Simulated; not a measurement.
Ca(OH)$_{2}$ (space group P-3m1, No. 164; layered)

```cif
data_H2CaO2
_chemical_formula_sum 'Ca1 H2 O2'
_space_group_name_H-M_alt 'P 1'
_space_group_IT_number 1
_cell_length_a 3.62335
_cell_length_b 3.62335
_cell_length_c 5.00112
_cell_angle_alpha 90.000
_cell_angle_beta 90.000
_cell_angle_gamma 120.000
loop_
_space_group_symop_operation_xyz
  'x, y, z'
loop_
_atom_site_label
_atom_site_type_symbol
_atom_site_fract_x
_atom_site_fract_y
_atom_site_fract_z
_atom_site_occupancy
Ca1 Ca 0.00000 0.00000 0.00000 1
H1 H 0.66667 0.33333 0.57717 1
H2 H 0.33333 0.66667 0.42283 1
O1 O 0.66667 0.33333 0.77125 1
O2 O 0.33333 0.66667 0.22875 1
```

The values are results of PBE (PAW; 420 eV plane waves; spin-orbit coupling left out), not measurements. k-mesh 11×11×7 (Γ-centred); smearing 0.05 eV (Fermi–Dirac).

Volume per atom: 11.37 Å³
Density: 2.16 g/cm³
Band gap: 4.09 eV, direct at Γ
Electron mass: 0.55 mₑ along c, 0.48 mₑ across
Lowest conduction-band minima above the VBM: Γ 4.09 eV
Total energy: -597.593 eV/atom (σ→0; compares only within this code and set-up)

Masses are band curvatures over ±0.01 Å⁻¹ around the edge. No phonon test of stability was made. No dispersion term is included, though the crystal is made of layers, chains or molecules, so its spacings can come out too wide.
